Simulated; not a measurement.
Consider CsPbCl₃ in the cubic perovskite structure (space group Pm-3m, No. 221; a = 5.7356 Å). Axes: x, y, z lie along the cube axes.

Structures relaxed with PBE, no spin-orbit coupling.

Base:

Simulated powder pattern, Cu Kα1, λ = 1.54056 Å (kinematic, ideal powder, no thermal factors, no anomalous dispersion; the 8 strongest lines at most, above 2 %, up to 2θ = 90°):

```json
[
 {"2θ (°)": "15.44", "I/Imax (%)": "15", "hkl": "(100)"},
 {"2θ (°)": "21.90", "I/Imax (%)": "100", "hkl": "(110)"},
 {"2θ (°)": "31.16", "I/Imax (%)": "47", "hkl": "(200)"},
 {"2θ (°)": "38.41", "I/Imax (%)": "49", "hkl": "(211)"},
 {"2θ (°)": "44.65", "I/Imax (%)": "34", "hkl": "(220)"},
 {"2θ (°)": "50.26", "I/Imax (%)": "23", "hkl": "(310)"},
 {"2θ (°)": "60.33", "I/Imax (%)": "27", "hkl": "(321)"},
 {"2θ (°)": "86.44", "I/Imax (%)": "16", "hkl": "(431)"}
]
```

After one change:

Simulated powder pattern, Cu Kα1, λ = 1.54056 Å (kinematic, ideal powder, no thermal factors, no anomalous dispersion; the 8 strongest lines at most, above 2 %, up to 2θ = 90°):

```csv
2θ (°),I/Imax (%)
15.52,30
21.67,100
22.35,93
31.33,91
37.60,25
38.83,47
44.18,34
45.61,31
```

Problem. Name the change that was made.
A. biaxial strain −2.50 %, plane normal [111], relaxed out of plane
B. biaxial strain −2.00 %, plane normal [111], relaxed out of plane
C. biaxial strain −1.50 %, plane normal [111], relaxed out of plane
D. biaxial strain −0.50 %, plane normal [111], relaxed out of plane

Solution. B, biaxial strain −2.00 %, plane normal [111], relaxed out of plane. Its volume per atom is 37.20 Å³ against 37.74 Å³, and its space group is R-3m (No. 166).

Stability against distortions was not tested. Many cubic perovskites are stable only at high temperature; tilts and polar distortions were not tested. This is not the structure that CsPbCl3 has at room temperature and ambient pressure.
